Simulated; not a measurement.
```yaml
crystal:
  lattice:
    - [3.21813, 0.00000, 0.00000]
    - [0.00000, 5.24372, 0.00000]
    - [0.00000, 0.00000, 26.49993]
  atoms:
    - { symbol: Si, position: [0.00000, 0.00430, 0.00024] }
    - { symbol: C, position: [0.00000, 0.37058, 0.00155] }
    - { symbol: Si, position: [0.50000, 0.49583, 0.03302] }
    - { symbol: C, position: [0.50000, 0.87244, 0.03134] }
    - { symbol: Si, position: [0.50000, 0.99909, 0.09940] }
    - { symbol: C, position: [0.50000, 0.37361, 0.10075] }
    - { symbol: Si, position: [0.00000, 0.49820, 0.13299] }
    - { symbol: C, position: [0.00000, 0.87326, 0.13182] }
    - { symbol: Si, position: [0.00000, 0.99894, 0.19942] }
    - { symbol: C, position: [0.00000, 0.37357, 0.20045] }
    - { symbol: Si, position: [0.50000, 0.49868, 0.23286] }
    - { symbol: C, position: [0.50000, 0.87350, 0.23193] }
    - { symbol: Si, position: [0.50000, 0.99885, 0.29944] }
    - { symbol: C, position: [0.50000, 0.37357, 0.30030] }
    - { symbol: Si, position: [0.00000, 0.49878, 0.33278] }
    - { symbol: C, position: [0.00000, 0.87355, 0.33196] }
    - { symbol: Si, position: [0.00000, 0.99882, 0.39942] }
    - { symbol: C, position: [0.00000, 0.37356, 0.40023] }
    - { symbol: Si, position: [0.50000, 0.49882, 0.43274] }
    - { symbol: C, position: [0.50000, 0.87356, 0.43193] }
    - { symbol: Si, position: [0.50000, 0.99878, 0.49938] }
    - { symbol: C, position: [0.50000, 0.37355, 0.50021] }
    - { symbol: Si, position: [0.00000, 0.49885, 0.53273] }
    - { symbol: C, position: [0.00000, 0.87357, 0.53186] }
    - { symbol: Si, position: [0.00000, 0.99868, 0.59930] }
    - { symbol: C, position: [0.00000, 0.37350, 0.60023] }
    - { symbol: Si, position: [0.50000, 0.49894, 0.63274] }
    - { symbol: C, position: [0.50000, 0.87357, 0.63172] }
    - { symbol: Si, position: [0.50000, 0.99820, 0.69918] }
    - { symbol: C, position: [0.50000, 0.37326, 0.70034] }
    - { symbol: Si, position: [0.00000, 0.49909, 0.73277] }
    - { symbol: C, position: [0.00000, 0.87361, 0.73142] }
    - { symbol: Si, position: [0.00000, 0.99583, 0.79915] }
    - { symbol: C, position: [0.00000, 0.37244, 0.80083] }
    - { symbol: Si, position: [0.50000, 0.50430, 0.83193] }
    - { symbol: C, position: [0.50000, 0.87058, 0.83061] }
    - { symbol: Al, position: [0.50000, 0.01518, 0.90010] }
    - { symbol: N, position: [0.50000, 0.39569, 0.89714] }
    - { symbol: Al, position: [0.00000, 0.51518, 0.93206] }
    - { symbol: N, position: [0.00000, 0.89569, 0.93503] }
```

Computed with PBE (plane waves to 420 eV, PAW). No spin–orbit coupling; PBE gaps are too small against experiment. Its k-point mesh 7×5×1, Fermi–Dirac width 0.01 eV.

Q: This cell holds two materials in layers. Name them, and give its gap.

A: A (10-10) superlattice of 9 layers of SiC and 1 of AlN (both in the wurtzite type), in-plane lattice that of GaN; the cell holds Si18C18Al2N2 (SiC held in this type, which need not be the stable form).
strain of bulk SiC held on this lattice, in plane and along the normal: +4.08 and +3.34 %, then -1.06 %
strain of bulk AlN held on this lattice, in plane and along the normal: +2.81 and +4.50 %, then -1.88 %
PBE gap of the superlattice over the mesh and listed points off it: 2.12 eV
